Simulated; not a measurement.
Starting structure for F on the (100) surface of silicon (p(2x2) alternately buckled dimers; a constructed slab, bottom: monofluoride dimers), one in a cell of 60 Å², started at the site 'hollow Si-Si-Si-Si over Si at depth 3.0 Å #2'.

```
CELL_PARAMETERS angstrom
      7.73575     0.00000     0.00000
      0.00000     7.73575     0.00000
      0.00000     0.00000    30.50000
ATOMIC_POSITIONS crystal
  Si 0.34226 0.00000 0.37232
  Si 0.66082 0.00000 0.37206
  Si 0.34084 0.50000 0.37222
  Si 0.65934 0.50000 0.37210
  Si 0.25000 0.25000 0.41095
  Si 0.75000 0.25000 0.41095
  Si 0.25000 0.75000 0.41095
  Si 0.75000 0.75000 0.41095
  Si 0.00000 0.25000 0.45579
  Si 0.50000 0.25000 0.45579
  Si 0.00000 0.75000 0.45579
  Si 0.50000 0.75000 0.45579
  Si 0.99109 0.00000 0.50049
  Si 0.50183 0.00000 0.50081
  Si 0.99774 0.50000 0.50056
  Si 0.50816 0.50000 0.50077
  Si 0.24573 0.00000 0.54206
  Si 0.74530 0.00000 0.54869
  Si 0.25380 0.50000 0.54208
  Si 0.75328 0.50000 0.54867
  Si 0.24815 0.24996 0.58580
  Si 0.75073 0.24994 0.59498
  Si 0.24815 0.75004 0.58580
  Si 0.75073 0.75006 0.59498
  Si 0.01345 0.23487 0.63656
  Si 0.48578 0.26496 0.63583
  Si 0.01345 0.76513 0.63656
  Si 0.48578 0.73504 0.63583
  Si 0.08268 0.00000 0.68490
  Si 0.36971 0.00000 0.65922
  Si 0.12998 0.50000 0.65955
  Si 0.41830 0.50000 0.68427
  F  0.27587 0.00000 0.32195
  F  0.72419 0.00000 0.32143
  F  0.27387 0.50000 0.32191
  F  0.72280 0.50000 0.32147
  F  0.27414 0.26165 0.71048
```

Level of theory: PBE (plane waves to 420 eV, PAW).

Model: 37-atom slab, 11.1 Å thick at the start with caps and adatoms under the adsorbate (thin: gaps and levels are the slab's own), 3x3x1 mesh, Fermi-Dirac 0.01 eV, dipole correction, 16 atoms held, the rest relaxed; no symmetry held; spin-polarised, no spin-orbit, no U, no dispersion correction. Held atoms (counted from 1): 1, 2, 3, 4, 5, 6, 7, 8, 9, 10, 11, 12, 33, 34, 35, 36.

Q: Which atoms move most when this structure relaxes, how far, and what energy is gained?

A: the energy falls by 2.61 eV. The run ends with a moment of 0.3 μB a cell, a value that depends on the mesh. At the end it is bonded to Si. In PBE it is, or lies within 0.03 eV of, the lowest of the starts that converged. Moves over a fifth of the largest (Å, atoms counted from 1):

```tsv
atom	Δx	Δy	Δz
F37	1.48	1.84	0.42
```

Path of the relaxation:

```csv
step,E − E_final (eV),largest force component (eV/Å)
1,2.610,0.970
4,1.634,1.143
6,0.930,0.754
9,0.367,0.552
12,0.082,0.215
15,0.013,0.288
17,0.001,0.116
20,0.000,0.015
```
